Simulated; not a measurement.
Take Ba in the bcc (W type) structure (space group Im-3m, No. 229; a = 5.069 Å) as the base.

The other end (x = 1) is Ca in the bcc (W type) structure (space group Im-3m, No. 229; a model cell): 43.32 Å³/atom, gap zero; this end may not be an ambient phase.

All numbers come from r2SCAN (PAW, spin-orbit coupling left out).

Ca replaces a fraction x of Ba; each row is one arrangement (x, atoms in the cell, starting space group or random), fully relaxed.

One change was made to it. Results:

The deviation of the volume from the linear (Vegard-type) interpolation amounts to -0.5 %; the shortest interatomic distance drops by 0.218 Å (4.390 Å → 4.172 Å); the mixing energy comes out as +0.02 eV/atom (to 0.01 eV only: unlike meshes or grids).

### Question
What was done to the base?
A) x(Ca) = 0.333, 3 atoms, P-3m1
B) x(Ca) = 0.5, 4 atoms, P2_1/m
C) x(Ca) = 0.5, 2 atoms, Cmmm

### Answer
B, x(Ca) = 0.5, 4 atoms, P2_1/m. For comparison, the deviation of the volume from the linear in the other runs: x(Ca) = 0.5, 2 atoms, Cmmm gives +0.5 %; x(Ca) = 0.333, 3 atoms, P-3m1 gives -3.4 %.

Each cell is one ordered arrangement of few atoms, which overstates ordering effects compared with a random alloy. Stability against distortions was not tested. Both cells at x(Ca) = 0.5 left the bcc structure on relaxing: the one that started in P2_1/m sheared into an orthorhombic cell (Pmma) with hcp-like stacking, and the one in Cmmm changed shape so far that it is another structure. This is not the structure that Ca has at room temperature and ambient pressure.
